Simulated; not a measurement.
**Fe2As, pressure series**

Base system: Fe$_{2}$As (space group P4/nmm, No. 129; a = 3.570 Å, c = 5.765 Å; ferromagnetic).

Cell and atoms are relaxed at each pressure.

All numbers come from PBEsol, no spin-orbit coupling.

```tsv
pressure (GPa)	volume per atom (Å³/atom)
0	12.247
0.3	12.218
0.7	?
1.5	12.109
3	11.979
5	11.825
7.5	11.672
```

Task: Fit the third-order Birch–Murnaghan form P(V) = (3B₀/2)[(V₀/V)^(7/3) − (V₀/V)^(5/3)]·[1 + (3/4)(B₀′ − 4)((V₀/V)^(2/3) − 1)] (squares taken in P) to the rows shown and predict the withheld row.

Result: Least squares on the printed values gives V₀ = 12.250 Å³/atom, B₀ = 117 GPa, B₀′ = 12.3; this predicts 12.179 Å³/atom, and the run gives 12.182 Å³/atom, 0.003 higher.

Other magnetic orders, which the real material may have, were not ruled out. Load acts through the strain it causes; cell and atoms are relaxed under it. Stability against distortions was not tested. Competing high-pressure phases were not computed.
